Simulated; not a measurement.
Method: PBE (plane waves to 420 eV, PAW).

Planar average of the electrostatic potential across the slab, in eV from the Fermi level, for Ti on the 1x1 (111) surface of fcc Ni, ferromagnetic, one in a 2x2 cell, started at the site 'hollow Ni-Ni-Ni over Ni at depth 2.0 Å':

```json
[
 {"z (Å)": "5.38", "V (eV)": "5.06"},
 {"z (Å)": "5.67", "V (eV)": "5.06"},
 {"z (Å)": "5.95", "V (eV)": "5.06"},
 {"z (Å)": "6.23", "V (eV)": "5.06"},
 {"z (Å)": "6.52", "V (eV)": "5.05"},
 {"z (Å)": "6.80", "V (eV)": "5.04"},
 {"z (Å)": "7.08", "V (eV)": "5.01"},
 {"z (Å)": "7.37", "V (eV)": "4.96"},
 {"z (Å)": "7.65", "V (eV)": "4.85"},
 {"z (Å)": "7.93", "V (eV)": "4.63"},
 {"z (Å)": "8.22", "V (eV)": "4.15"},
 {"z (Å)": "8.50", "V (eV)": "3.16"},
 {"z (Å)": "8.78", "V (eV)": "1.03"},
 {"z (Å)": "9.07", "V (eV)": "-5.03"},
 {"z (Å)": "9.35", "V (eV)": "-14.27"},
 {"z (Å)": "9.63", "V (eV)": "-20.24"},
 {"z (Å)": "9.92", "V (eV)": "-19.00"},
 {"z (Å)": "10.20", "V (eV)": "-11.40"},
 {"z (Å)": "10.48", "V (eV)": "-3.01"},
 {"z (Å)": "10.77", "V (eV)": "-0.51"},
 {"z (Å)": "11.05", "V (eV)": "-4.84"},
 {"z (Å)": "11.33", "V (eV)": "-13.79"},
 {"z (Å)": "11.62", "V (eV)": "-20.14"},
 {"z (Å)": "11.90", "V (eV)": "-19.53"},
 {"z (Å)": "12.18", "V (eV)": "-12.33"},
 {"z (Å)": "12.47", "V (eV)": "-3.63"},
 {"z (Å)": "12.75", "V (eV)": "-0.33"},
 {"z (Å)": "13.03", "V (eV)": "-3.58"},
 {"z (Å)": "13.32", "V (eV)": "-12.25"},
 {"z (Å)": "13.60", "V (eV)": "-19.44"},
 {"z (Å)": "13.88", "V (eV)": "-20.05"},
 {"z (Å)": "14.17", "V (eV)": "-13.68"},
 {"z (Å)": "14.45", "V (eV)": "-4.72"},
 {"z (Å)": "14.73", "V (eV)": "-0.24"},
 {"z (Å)": "15.02", "V (eV)": "-1.91"},
 {"z (Å)": "15.30", "V (eV)": "-9.42"},
 {"z (Å)": "15.58", "V (eV)": "-17.62"},
 {"z (Å)": "15.87", "V (eV)": "-20.53"},
 {"z (Å)": "16.15", "V (eV)": "-16.34"},
 {"z (Å)": "16.43", "V (eV)": "-8.09"},
 {"z (Å)": "16.72", "V (eV)": "-2.67"},
 {"z (Å)": "17.00", "V (eV)": "-1.98"},
 {"z (Å)": "17.28", "V (eV)": "-2.31"},
 {"z (Å)": "17.57", "V (eV)": "-2.30"},
 {"z (Å)": "17.85", "V (eV)": "-1.58"},
 {"z (Å)": "18.13", "V (eV)": "-0.20"},
 {"z (Å)": "18.42", "V (eV)": "1.07"},
 {"z (Å)": "18.70", "V (eV)": "1.67"},
 {"z (Å)": "18.98", "V (eV)": "2.02"},
 {"z (Å)": "19.27", "V (eV)": "2.23"},
 {"z (Å)": "19.55", "V (eV)": "2.36"},
 {"z (Å)": "19.83", "V (eV)": "2.44"},
 {"z (Å)": "20.12", "V (eV)": "2.48"},
 {"z (Å)": "20.40", "V (eV)": "2.51"},
 {"z (Å)": "20.68", "V (eV)": "2.53"},
 {"z (Å)": "20.97", "V (eV)": "2.54"},
 {"z (Å)": "21.25", "V (eV)": "2.54"},
 {"z (Å)": "21.53", "V (eV)": "2.55"},
 {"z (Å)": "21.82", "V (eV)": "2.55"}
]
```

Model: 17-atom slab, 6.0 Å thick at the start under the adsorbate (thin: gaps and levels are the slab's own), 7x7x1 mesh, Fermi-Dirac 0.1 eV, dipole correction, 8 atoms held, the rest relaxed; start symmetry kept, larger cells not searched; spin-polarised, no spin-orbit, no U, no dispersion correction. At the end it is bonded to three Ni at 2.19 Å; the next Ni are at 3.22 Å. In PBE it is, or lies within 0.03 eV of, the lowest of the starts that converged.

Problem. The surface cell has an area of 21.45 Å². What dipole along the normal does the step between the two vacuum levels imply?

Solution. the top vacuum level lies 2.51 eV below the bottom one; p = −ε₀ A ΔV (ε₀ = 0.005526 e/(V·Å)) gives 0.30 e·Å a cell.
